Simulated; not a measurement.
The parent structure is MoSi2 (space group I4/mmm, No. 139; a = 3.2168 Å, c = 7.8746 Å; relaxed with 0.1 eV smearing). Axes: x, y, z lie along a, b, c of the conventional cell.

Level of theory: PBE (PAW; 420 eV plane waves; scalar-relativistic without spin-orbit coupling).

Strains are applied to the cell and any free atomic positions relax.

One change was made to it. Results:

The energy goes up by 6.9 meV/atom; the pressure (mean of the normal stresses, compression positive) goes from zero to 4.2 GPa.

Q: What was done to the base?
A) uniaxial strain ε_xx = −1.00 %
B) uniaxial strain ε_xx = +3.00 %
C) uniaxial strain ε_xx = +2.00 %
D) uniaxial strain ε_xx = −2.00 %

A: D, uniaxial strain ε_xx = −2.00 %. For comparison, the pressure in the other runs: uniaxial strain ε_xx = +3.00 % gives -5.4 GPa; uniaxial strain ε_xx = +2.00 % gives -3.7 GPa; uniaxial strain ε_xx = −1.00 % gives 2.0 GPa.

Stability against distortions was not tested. All final runs are without spin polarisation.
